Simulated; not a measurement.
A structure of Si 3C slid on a glide plane off equilibrium:

```
CELL_PARAMETERS angstrom
      3.86787     0.00000     0.00000
     -1.93394     3.34968     0.00000
      0.00000     1.11656    18.94864
ATOMIC_POSITIONS crystal
  Si 0.00000 0.00000 0.00000
  Si 0.97917 0.95833 0.12500
  Si 0.30556 0.61111 0.16667
  Si 0.28472 0.56944 0.29167
  Si 0.61111 0.22222 0.33333
  Si 0.59028 0.18056 0.45833
  Si 0.91667 0.83333 0.50000
  Si 0.89583 0.79167 0.62500
  Si 0.22222 0.44445 0.66667
  Si 0.20139 0.40278 0.79167
  Si 0.52778 0.05556 0.83333
  Si 0.50694 0.01389 0.95833
```

These are PBE (plane waves to 420 eV, PAW) values and carry that method's errors. Scalar-relativistic, without spin–orbit coupling. Its k-point mesh 9×9×2, Fermi–Dirac width 0.01 eV.

Q: What forces act on the atoms (eV/Å, in the order given)?

A: 
| atom | Fx | Fy | Fz |
|---|---|---|---|
| Si1 | 0.000 | -0.022 | 3.038 |
| Si2 | 0.000 | -0.034 | -0.033 |
| Si3 | 0.000 | 0.028 | -0.021 |
| Si4 | 0.000 | 0.003 | -0.006 |
| Si5 | 0.000 | 0.005 | -0.002 |
| Si6 | 0.000 | -0.001 | 0.001 |
| Si7 | 0.000 | 0.001 | -0.001 |
| Si8 | 0.000 | -0.005 | 0.002 |
| Si9 | 0.000 | -0.003 | 0.006 |
| Si10 | 0.000 | -0.028 | 0.021 |
| Si11 | 0.000 | 0.034 | 0.033 |
| Si12 | 0.000 | 0.022 | -3.038 |
